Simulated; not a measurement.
An input (r2SCAN/PAW, scalar-relativistic without spin-orbit coupling):

Input:
```yaml
crystal:
  lattice:
    - [4.9099257191, 0, 0]
    - [0, 4.9099257191, 0]
    - [0, 0, 4.9099257191]
  atoms:
    - { symbol: Cs, position: [0, 0, 0] }
    - { symbol: Pb, position: [0.5, 0.5, 0.5] }
    - { symbol: Br, position: [0, 0.5, 0.5] }
    - { symbol: Br, position: [0.5, 0.5, 0] }
    - { symbol: Br, position: [0.5, 0, 0.5] }
basis: { ecutwfc: 500, ecutrho_ratio: 4, xc_grid: 4, fft_grid_basis: typed }
kpoints: { mp_grid: { grid: [6, 6, 6] } }
hamiltonian:
  xc: r2scan
  dispersion: none
  pseudopotentials: { kind: paw }
scf: { occupations: { method: fermi_dirac, width: 0.05 } }
relax: { f_tol: 0.01, max_steps: 60, cell: { stress_tol: 0.02, p_target: 60 } }
output: { forces: true, stress: true }
checkpoint: { write: state.ck, write_every: 1000 }
```

Question: Which symmetry and how many k-points will the program report, and about how many plane waves at Γ?

Answer: Space group Pm-3m (ITA 221) with 48 operations, k-points 20 of 216, and 2969 plane waves at Γ.

A case with no gap was solved on a k-mesh chosen for an insulator, which is coarse for it. Load acts through the strain it causes; cell and atoms are relaxed under it. Stability against distortions was not tested. Competing high-pressure phases were not computed. All final runs are without spin polarisation. The cell was made from CsPbBr$_{3}$ in the cubic perovskite structure (space group Pm-3m, No. 221) by this change: pressure 60 GPa. Many cubic perovskites are stable only at high temperature; tilts and polar distortions were not tested. This is not the structure that CsPbBr3 has at room temperature and ambient pressure.
